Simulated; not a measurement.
Consider the energy of the reaction as written. Reaction: cell B → cell A. A negative value means that the right-hand side lies lower.

Cell A: a sheet of composition Ga2, 2 atoms, hexagonal cell of 4.33 Å (16.2 Å²), symmetry P6/mmm, 0.0 Å thick under 16 Å of vacuum, in-plane vectors relaxed; planes from bottom to top: Ga2, all atoms in one plane; a model cell; spin state with PBE: run without spin, k-point mesh 18×18×1.
```yaml
crystal:
  lattice:
    - [4.33159, 0.00000, 0.00000]
    - [-2.16580, 3.75127, 0.00000]
    - [0.00000, 0.00000, 16.00000]
  atoms:
    - { symbol: Ga, position: [0.33333, 0.66667, 0.50000] }
    - { symbol: Ga, position: [0.66667, 0.33333, 0.50000] }
```

Cell B: a sheet of composition Ga2 a hypothetical free-standing honeycomb stretched to the in-plane lattice of Ga (Cmce) (001), not a layer cut from that crystal, 2 atoms, rhombic cell of 4.50 Å (17.7 Å²), symmetry Cmmm, 0.0 Å thick under 17 Å of vacuum, in-plane vectors held at the crystal's; planes from bottom to top: Ga2, all atoms in one plane; spin state with PBE: run without spin, k-point mesh 12×12×1.
```
CELL_PARAMETERS angstrom
      4.49763     0.00000     0.00000
     -2.16343     3.94312     0.00000
      0.00000     0.00000    16.95435
ATOMIC_POSITIONS crystal
  Ga 0.33109 0.66891 0.50000
  Ga 0.66891 0.33109 0.50000
```

Computed with an electronic-structure code (plane waves, PAW), the program's default PAW set, cutoff 420 eV, 500 eV for r2SCAN. The structures are at rest with PBE, within the held lattices; other levels are single points on them. Neutral cells; Fermi-Dirac smearing of at most 0.10 eV in the solids, energies taken to zero width. The lattices are those relaxed with PBE or held as stated, so at other levels the solids can be strained, which adds to the spread. A dispersion term (D3(BJ), or D4 for r2SCAN) was computed beside these levels and is taken off wherever the name lacks it. Nuclei at rest; no vibrational terms. The cells' k-point meshes differ in density, so the last digit is unsettled. Cell A has symmetry P6/mmm and got no random move, so less symmetric positions, which may lie lower, weren't tried. Cell B started buckled and relaxed to a flat sheet of symmetry Cmmm; it got no random move, so other less symmetric positions, which may lie lower, weren't tried.

Q: Give the value at the level r2SCAN.

A: -0.14 eV, for cell B → cell A.

Q: What do the other levels give, and how wide is the spread?

A: 
```
Functional  value (eV)  less r2SCAN
----------  ----------  -----------
PBE              -0.06         0.08
```

Both levels put cell A lower. The spread of 0.08 eV is small in absolute terms but larger than the PBE value itself, so the sign agrees while the size depends on the functional.

The program is an electronic-structure code.
